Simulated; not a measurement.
Consider a (001) superlattice of 6 layers of BaO and 6 of YAs (both in the rock salt type), in-plane lattice that of BaO; the cell holds Ba6O6Y6As6.

Computed with PBE (plane waves to 420 eV, PAW). No spin–orbit coupling. Its k-point mesh 9×9×1, Fermi–Dirac width 0.05 eV.

Problem. Predict its period.

Solution. 
```
Quantity                                                                                Value
----------------------------------------------------------------------  ---------------------
period                                                                                34.69 Å
in-plane lattice vector                                                               3.941 Å
strain of bulk YAs held on this lattice, in plane and along the normal  -4.31 %, then +1.20 %
```
